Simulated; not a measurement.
Unnamed-code run on simple cubic Sb (not the rhombohedral phase stable at ambient conditions) with every second atomic layer taken out (1 atom in the cell): self-consistent single point.

Method: LDA (PW92), default PAW files made with PBE (plane waves; the unnamed code).

The change in words: 2 x 1 x 1 supercell, one Sb atom taken out, nothing relaxed; kpoints.mp_grid.grid: 11 11 11 → 6 11 11. Reference geometry:
```xyz
1
Lattice="3.0741 0.0000 0.0000 0.0000 3.0741 0.0000 0.0000 0.0000 3.0741" Properties=species:S:1:pos:R:3 pbc="T T T"
Sb     0.0000     0.0000     0.0000
```

Reference input (self-consistent single point, DFT, LDA (PW92), plane waves, default PAW files made with PBE): basis.ecutwfc = 420 eV; kpoints.mp_grid.grid = 11 11 11; hamiltonian.xc = lda; hamiltonian.pseudopotentials = {kind: paw} (the program's default PAW files); scf.occupations.method = gaussian; scf.occupations.width = 0.1 eV. This run's input differs from it in these lines:

Unnamed-code input:
```diff
@@ -2,3 +2,3 @@
   lattice:
-    - [3.074090, 0.000000, 0.000000]
+    - [6.148180, 0.000000, 0.000000]
     - [0.000000, 3.074090, 0.000000]
@@ -6,3 +6,3 @@
   atoms:
-    - { symbol: Sb, position: [0.000000, 0.000000, 0.000000] }
+    - { symbol: Sb, position: [0.500000, 0.000000, 0.000000] }
 basis:
@@ -10,3 +10,3 @@
 kpoints:
-  mp_grid: { grid: [11, 11, 11] }
+  mp_grid: { grid: [6, 11, 11] }
 hamiltonian:
```

Output (repeated stretches shortened):

```
SCF iter   1: F=—  HF=-6335.062808 eV  |F-HF|=—  |Δ(HF+E_count)|=         —  Δρ=4.73e-3  dr2=1.11e-2  ethr=1.77e-3  ⟨swp⟩=5.9  Hψ=6502  notcnv=0
all-band conjugate gradients solve this SCF's bands
preconditioner: auto → LDOS
SCF iter   2: F=—  HF=-6335.058542 eV  |F-HF|=—  |Δ(HF+E_count)|=   4.27e-3  Δρ=1.31e-3  dr2=8.29e-4  ethr=7.40e-5  ⟨swp⟩=2.9  Hψ=2458  notcnv=0  defer=12
SCF iter   3: F=—  HF=-6335.058318 eV  |F-HF|=—  |Δ(HF+E_count)|=   2.24e-4  Δρ=5.06e-4  dr2=1.53e-4  ethr=5.53e-6  ⟨swp⟩=2.0  Hψ=1608  notcnv=0  defer=12
SCF iter   4: F=—  HF=-6335.058258 eV  |F-HF|=—  |Δ(HF+E_count)|=   5.99e-5  Δρ=8.40e-5  dr2=1.62e-5  ethr=1.02e-6  ⟨swp⟩=2.0  Hψ=1598  notcnv=0  defer=12
SCF iter   5: F=—  HF=-6335.058254 eV  |F-HF|=—  |Δ(HF+E_count)|=   4.11e-6  Δρ=2.83e-5  dr2=1.15e-6  ethr=1.08e-7  ⟨swp⟩=2.0  Hψ=1119  notcnv=0  defer=12
SCF iter   6: F=-6335.058254 eV  HF=-6335.058254 eV  |F-HF|=1.10e-8  |Δ(HF+E_count)|=   1.50e-7  Δρ=4.42e-6  dr2=2.89e-8  ethr=6.67e-10  ⟨swp⟩=6.6  Hψ=5228  notcnv=0
SCF 1 converged in 6 iterations: F = -6335.058254 eV  dr2 = 2.89e-8
Free energy (F): -6335.058254 eV
Internal energy: -6335.053305 eV  (E = F + TS)
E sigma→0 (E₀):  -6335.055779 eV
Entropy (-TS):   -0.004949 eV (-4.949 meV/atom)
Fermi energy:    2.307678 eV
--- Forces (eV/Å), atoms counted from 1 ---
  atom   1  Sb     0.00000000     0.00000000     0.00000000
--- Stress (GPa, compression-positive) ---
       -0.317433       0.000000       0.000000
        0.000000      -5.583940       0.000000
        0.000000       0.000000      -5.583940
  P = ⅓ Tr σ = -3.8284 GPa (-38.284 kbar)
  The stress holds the Pulay correction. Without it, at fixed plane waves, as pw.x and ABINIT print it: P = -3.8459 GPa
```

The run converged in 6 iterations. Against the reference run the free energy rises by 712 meV/atom. With one of the cell's two atoms gone, what is left is a stack of flat square sheets 6.15 Å apart, so this is the cost of pulling the crystal apart into such sheets, not the formation energy of an isolated vacancy.

The starting cell comes from a database of computed structures (which also holds hypothetical and non-ambient phases and stackings), without a prior relaxation at this level. Its lattice was rescaled by up to half a per cent. Spin-orbit coupling is off.
